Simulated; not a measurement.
A computed series for RbBr: response to strain

The parent structure is RbBr in the rock salt structure (space group Fm-3m, No. 225; a = 6.843 Å). Axes: x, y, z lie along the cube axes.

Strains are applied to the cell and any free atomic positions relax.

Method: PBEsol (PAW; 420 eV plane waves; without spin-orbit coupling).

Notes on the quantities. energy relative to the base: free energy F; pressure: mean of the normal stresses, compression positive.

| case | band gap | energy relative to the base | pressure | volume per atom |
|---|---|---|---|---|
| base | 4.22 eV | 0 meV/atom | 0.01 GPa | 40.06 Å³ |
| tensor shear ε_xy = +1.14 % | 4.20 eV | +0.3 meV/atom | 0.01 GPa | 40.05 Å³ |
| tensor shear ε_xy = +0.57 % | 4.22 eV | +0.1 meV/atom | 0.01 GPa | 40.06 Å³ |
| tensor shear ε_xy = +1.71 % | 4.19 eV | +0.6 meV/atom | 0.00 GPa | 40.05 Å³ |
| tensor shear ε_xy = +0.29 % | 4.22 eV | 0.0 meV/atom | 0.01 GPa | 40.06 Å³ |
| tensor shear ε_xy = +0.86 % | 4.21 eV | +0.1 meV/atom | 0.01 GPa | 40.06 Å³ |
| tensor shear ε_xy = +2.00 % | 4.19 eV | +0.8 meV/atom | 0.00 GPa | 40.04 Å³ |
| tensor shear ε_xy = +1.43 % | 4.20 eV | +0.4 meV/atom | 0.01 GPa | 40.05 Å³ |

No phonon test of stability was made.
